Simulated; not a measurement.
**A slab of composition InSe (4 atoms a cell, 5.5 Å from the lowest to the highest atom), a constructed model, named by its composition alone, at the in-plane lattice given**

Level of theory: HSE06, at the PBE geometry (plane waves to 420 eV, PAW).

Model: 4-atom slab, 6x6x1 mesh, Fermi-Dirac 0.025 eV, dipole correction, single point; on the structure that PBE left; no spin, no spin-orbit, no U.

End structure:

```yaml
crystal:
  lattice:
    - [4.00000, 0.00000, 0.00000]
    - [-2.00000, 3.46410, 0.00000]
    - [0.00000, 0.00000, 22.50000]
  atoms:
    - { symbol: Se, position: [0.33333, 0.66667, 0.35384] }
    - { symbol: In, position: [0.66667, 0.33333, 0.41244] }
    - { symbol: In, position: [0.66667, 0.33333, 0.53778] }
    - { symbol: Se, position: [0.33333, 0.66667, 0.59638] }
```

The gap of the slab on its k-mesh is 2.53 eV, the highest filled level below the top vacuum level is 6.60 eV and the cost comes out as around 5 core-minutes (rough).
